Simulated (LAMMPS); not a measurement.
Disordered SiO2 (melt or glass, not quartz) at 2160 K and zero pressure, started from the melt, with several potentials, in cells of their own sizes.

The levels:
- SiO.1990.vashishta: classical MD, pair style vashishta, file SiO.1990.vashishta (LAMMPS); P. Vashishta, R. K. Kalia, J. P. Rino, and I. Ebbsjo, Phys. Rev. B 41, 12197 (1990).
- SiO.1994.vashishta: classical MD, pair style vashishta, file SiO.1994.vashishta (LAMMPS); Nakano, Kalia, and Vashishta, J. Non-Crystal. Solids, v. 171, p. 157 (1994)
- ionic pair potential bks1990: classical MD, Buckingham potential of van Beest, Kramer and van Santen, Phys. Rev. Lett. 64, 1955 (1990), used with rigid ions (no shells), PPPM sums, short-range terms cut at 10 Å, modified for these runs by an r^-4 repulsive force inside the short-range force's maximum (LAMMPS)

```csv
potential,state,volume,"first peak of g(r), O-Si",coordination number of O by Si,mean phonon frequency,rough cost (ms per atom and simulated ps)
ionic pair potential bks1990,viscous melt or glass; no diffusion seen in 42 ps,12.38 ± 0.05 Å³/atom,"1.61 Å, height 10.7",2.04 (counted to 2.26 Å),18.1 THz,10 to 30
SiO.1990.vashishta,viscous melt or glass; no diffusion seen in 60 ps,13.76 ± 0.02 Å³/atom,"1.61 Å, height 12.3",1.99 (counted to 2.34 Å),18.9 THz,10 to 30
SiO.1994.vashishta,"slow or partial motion within 60 ps, no clear phase",19.25 ± 0.05 Å³/atom,"1.61 Å, height 16.5",1.94 (counted to 2.54 Å),17.8 THz,1 to 3
```

Costs are rough: whole-run CPU time with set-up and analysis, from shared machines, in bands a factor of about three wide.

Caution: atoms hardly move in these short runs, so volumes and coordination numbers depend on how the melt was prepared and aren't equilibrium values. Most of all this holds for SiO.1994.vashishta: its 19.25 Å³/atom, against 13.15 Å³/atom for its own crystal at 0 K, belongs to an open network with some Si atoms short of a neighbour, and isn't the potential's equilibrium density.

States go by the mean squared displacement: a species diffuses where it passes 1.5 Å², still rises and gives D over 1e-6 cm²/s; a crystal has left its structure where atoms lie 0.35 Å off their sites on average or a cubic box changes its shape by 3 %, or the axial ratios of another lie 8 % off the starting cell's, which the potential's own relaxation can also do.

Errors shown are sampling errors alone.
